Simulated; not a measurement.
CdS (P6_3mc), PBEsol, rigid bands run with an electronic-structure code: band gap 1.09 eV, N_c = 1.13e18 cm⁻³ and N_v = 6.39e19 cm⁻³ at 300 K, conductivity masses along y (a = (4.12, 0.00, 0.00) Å; b = (-2.06, 3.57, 0.00) Å; c = (0.00, 0.00, 6.71) Å) of 0.136 mₑ (electrons) and 1.10 mₑ (holes). Take k_BT = 0.02585 eV.

Question: What built-in voltage has an abrupt junction with N_A = 1e16 and N_D = 1e17 cm⁻³, all dopants ionised?

Answer: V_bi = E_g/e − (k_BT/e) ln(N_c N_v/(N_A N_D)) = 1.09 − 0.02585 × 11.19 = 0.80 V. It follows the computed gap one for one.

Question: What thermal injection velocity √(2k_BT/πm) limits a ballistic channel along the direction named?

Answer: 1.46e7 cm/s for electrons and 5.13e6 cm/s for holes, a ratio of √(m_h/m_e) = 2.84, for dilute carriers.

Question: A film of it is 8 nm thick, with its normal along the direction named. Estimate the confinement energies in an infinite well.

Answer: ħ²π²/(2m t²) = 0.376 eV·nm²/(m/mₑ × t²) gives 43.2 meV for electrons and 5.34 meV for holes, so the gap would widen to about 1.14 eV. Finite barriers and nonparabolic bands lower this, and with several valleys or bands the heaviest mass along the normal sets the lowest level, not this average.

Rigid, parabolic bands with the computed gap; masses take one relaxation time for all states. Spin-orbit coupling is left out; where it splits the top of the valence band, N_v and the p-type Seebeck coefficient come out somewhat high without it.
